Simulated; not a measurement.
Start from an 8-atom supercell of GaN in the wurtzite structure (space group P6_3mc, No. 186; a = 3.219 Å, c = 5.244 Å) at its relaxed geometry.

Calculations: PBE, PAW, 420 eV (no spin-orbit coupling), earlier PAW set.

For the base:

| Quantity | Value |
|---|---|
| Pressure | 0.0 GPa |

The change: a neutral N on a Ga site (antisite), atoms relaxed at fixed cell, starting from a slightly rattled geometry.

Tabulated Pauling electronegativity and covalent radius: Ga 1.81, 1.22 Å; N 3.04, 0.71 Å.

Predict the new pressure.

The pressure goes from zero to 9.7 GPa.

What does the calculation give for the largest displacement of a host atom from its site in the perfect cell after the change?

The largest displacement of a host atom from its site in the perfect cell comes out as 0.54 Å.

What does the calculation give for the shift of the substituted atom off its lattice site after the change?

The shift of the substituted atom off its lattice site comes out as 1.62 Å. The added N has left the Ga site and bonded to another N at 1.12 Å, much as in an N₂ molecule, so the relaxed cell no longer holds a simple on-site antisite.

In so small a cell the defect repeats every few ångströms: this is an ordered compound, not a dilute defect. Seeded moments were not kept for N on a Ga site (antisite). The defect cell is spin-polarised and ends with 0.0 μB.
